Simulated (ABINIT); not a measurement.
# A self-consistent single point of Mo2C (P-3m1, 3 atoms in the cell) with ABINIT

Level of theory: PBEsol, norm-conserving pseudopotentials (PseudoDojo nc-sr-04 PBEsol standard) (plane waves; ABINIT).

The input file:

```
# Mo2C, PseudoDojo nc-sr-04 PBEsol standard
pp_dirpath "./"
pseudos "Mo.upf, C.upf"
acell 3.1257280847 3.1257280847 4.7447280000 Angstrom
rprim
         1.0000000000   -0.0000000063    0.0000000000
        -0.4999999946    0.8660254069    0.0000000000
         0.0000000000    0.0000000000    1.0000000000
natom 3
ntypat 2
znucl 42 6
typat 1 1 2
xred
         0.3333333333    0.6666666667    0.2497700000
         0.6666666667    0.3333333333    0.7502300000
         0.0000000000    0.0000000000    0.5000000000
ecut 1116 eV
ixc -116133
occopt 7
tsmear 0.1 eV
nband 22
kptopt 1
ngkpt 14 14 8
nshiftk 1
shiftk 0 0 0
nstep 100
toldfe 1.0e-09
prtwf 0
prtden 0
enunit 2
```

Log, with long lists cut:

```
 Symmetries : space group P-3 m 1 (#164); Bravais hP (primitive hexag.)

 -outvars: echo values of preprocessed input variables --------
            acell      5.9067700460E+00  5.9067700460E+00  8.9662364950E+00 Bohr
             ecut      4.10122471E+01 Hartree
           enunit           2
              ixc     -116133
         kptrlatt       14    0    0      0   14    0      0    0    8
          kptrlen      7.17298920E+01
            natom           3
            nband          22
            ngfft          36      36      54
             nkpt         168
            nstep         100
             nsym          12
           ntypat           2
           occopt           7
            rprim      1.0000000000E+00 -6.3000000000E-09  0.0000000000E+00
                      -4.9999999460E-01  8.6602540690E-01  0.0000000000E+00
                       0.0000000000E+00  0.0000000000E+00  1.0000000000E+00
          spgroup         164
           toldfe      1.00000000E-09 Hartree
           tsmear      3.67493254E-03 Hartree
            typat      1  1  2
             xred      3.3333333333E-01  6.6666666667E-01  2.4977000000E-01
                       6.6666666667E-01  3.3333333333E-01  7.5023000000E-01
                       0.0000000000E+00  0.0000000000E+00  5.0000000000E-01
            znucl       42.00000    6.00000

== DATASET  1 ==================================================================

 Real(R)+Recip(G) space primitive vectors, cartesian coordinates (Bohr,Bohr^-1):
 R(1)=  5.9067700 -0.0000000  0.0000000  G(1)=  0.1692973  0.0977438  0.0000000
 R(2)= -2.9533850  5.1154129  0.0000000  G(2)=  0.0000000  0.1954876  0.0000000
 R(3)=  0.0000000  0.0000000  8.9662365  G(3)=  0.0000000  0.0000000  0.1115295
 Unit cell volume ucvol=  2.7091993E+02 bohr^3
 Angles (23,13,12)=  9.00000000E+01  9.00000000E+01  1.20000000E+02 degrees

 getcut: wavevector=  0.0000  0.0000  0.0000  ngfft=  36  36  54
         ecut(hartree)=     41.012   => boxcut(ratio)=   2.08911

12 -116133 2 -1 1640                          pspcod,pspxc,lmax,lloc,mmax
     nproj     2     2     2

12 -116133 1 -1 1248                          pspcod,pspxc,lmax,lloc,mmax
     nproj     2     2     0

   1.15996375E+03                                ecore*ucvol(ha*bohr**3)

_setup2: Arith. and geom. avg. npw (full set) are    3398.650    3398.631

--- !BeginCycle
solver: {iscf: 7, nstep: 100, nline: 4, wfoptalg: 0, }
tolerances: {toldfe: 1.00E-09, }
...

     iter   Etot(hartree)      deltaE(h)  residm     vres2
 ETOT  1  -146.08890193062    -1.461E+02 1.819E-01 2.601E+03
 ETOT  2  -145.91768139672     1.712E-01 8.523E-02 4.572E+03
 ETOT  3  -146.56036318274    -6.427E-01 3.005E-02 6.667E+00
 ETOT  4  -146.56236647964    -2.003E-03 3.100E-02 5.155E-01
 ETOT  5  -146.56217470032     1.918E-04 4.443E-03 1.704E+00
 ETOT  6  -146.56249447934    -3.198E-04 4.371E-03 4.846E-02
 ETOT  7  -146.56250180420    -7.325E-06 1.214E-03 1.089E-04
 ETOT  8  -146.56250182275    -1.855E-08 1.075E-03 4.599E-05
 ETOT  9  -146.56250183100    -8.252E-09 3.678E-04 1.579E-07
 ETOT 10  -146.56250183104    -3.925E-11 7.285E-04 8.342E-09
 ETOT 11  -146.56250183104    -2.728E-12 3.882E-04 1.616E-09

 At SCF step   11, etot is converged :
  for the second time, diff in etot=  2.728E-12 < toldfe=  1.000E-09

 Cartesian components of stress tensor (hartree/bohr^3)
  sigma(1 1)=  7.75487073E-04  sigma(3 2)=  0.00000000E+00
  sigma(2 2)=  7.75487074E-04  sigma(3 1)=  0.00000000E+00
  sigma(3 3)=  7.58800048E-04  sigma(2 1)=  1.07130854E-12

 ----iterations are completed or convergence reached----

 reduced coordinates (array xred) for    3 atoms
       0.333333333333      0.666666666667      0.249770000000
       0.666666666667      0.333333333333      0.750230000000
       0.000000000000      0.000000000000      0.500000000000
 cartesian forces (eV/Angstrom) at end:
    1     -0.00000000000000    -0.00000000000000     0.71358661964461
    2      0.00000000000000     0.00000000000000    -0.71358661964461
    3     -0.00000000000000    -0.00000000000000    -0.00000000000000
 frms,max,avg= 3.3638796E-01 7.1358662E-01   0.000E+00  0.000E+00  0.000E+00 e/A
 length scales=  5.906770045952  5.906770045952  8.966236495034 bohr
              =  3.125728084700  3.125728084700  4.744728000000 angstroms
 Fermi (or HOMO) energy (hartree) =   0.54249   Average Vxc (hartree)=  -0.48574
 Eigenvalues (hartree) for nkpt= 168  k points:
 kpt#   1, nband= 22, wtk=  0.00064, kpt=  0.0000  0.0000  0.0000 (reduced coord)
  -1.71780   -1.71325   -0.77914   -0.75868   -0.75868   -0.75424   -0.75424   -0.74937
   0.07545    0.29344    0.37198    0.37198    0.45060    0.50004    0.50108    0.50108
   0.50736    0.50736    0.56149    0.56149    0.61479    0.77692
      occupation numbers for kpt#   1
   2.00000    2.00000    2.00000    2.00000    2.00000    2.00000    2.00000    2.00000
   2.00000    2.00000    2.00000    2.00000    2.00000    2.00000    2.00000    2.00000
   2.00000    2.00000    0.00000    0.00000    0.00000    0.00000
 prteigrs : prtvol=0 or 1, do not print more k-points.

 Fermi (or HOMO) energy (eV) =  14.76184   Average Vxc (eV)= -13.21776
 Eigenvalues (   eV  ) for nkpt= 168  k points:
 kpt#   1, nband= 22, wtk=  0.00064, kpt=  0.0000  0.0000  0.0000 (reduced coord)
 -46.74366  -46.61997  -21.20157  -20.64480  -20.64480  -20.52397  -20.52397  -20.39148
   2.05297    7.98493   10.12210   10.12210   12.26154   13.60673   13.63515   13.63515
  13.80605   13.80605   15.27890   15.27890   16.72922   21.14114
 prteigrs : prtvol=0 or 1, do not print more k-points.

--- !EnergyTerms
comment             : Components of total free energy in Hartree
kinetic             :  4.81297087564464E+01
hartree             :  2.09137917435071E+01
xc                  : -2.25042636019104E+01
Ewald energy        : -1.20948078876101E+02
psp_core            :  4.28157412394036E+00
local_psp           : -9.33803428245284E+01
non_local_psp       :  1.69454443484010E+01
internal            : -1.46562166330245E+02
'-kT*entropy'       : -3.35500797540056E-04
total_energy        : -1.46562501831043E+02
total_energy_eV     : -3.98816849680645E+03
band_energy         : -1.00037940973465E+01
...

-Cartesian components of stress tensor (GPa)         [Pressure= -2.2652E+01 GPa]
- sigma(1 1)=  2.28156135E+01  sigma(3 2)=  0.00000000E+00
- sigma(2 2)=  2.28156136E+01  sigma(3 1)=  0.00000000E+00
- sigma(3 3)=  2.23246644E+01  sigma(2 1)=  3.15189801E-08

 Calculation completed.
```

The run converged in 11 iterations.

The starting cell comes from a database of computed structures (which also holds hypothetical and non-ambient phases and stackings), without a prior relaxation at this level. Its lattice was rescaled by a random factor within 2.5 % of one. Spin polarisation is off. With a pressure of about -23 GPa the cell is away from its equilibrium volume at this level.

Cost on one core of a shared machine: roughly 10 min.
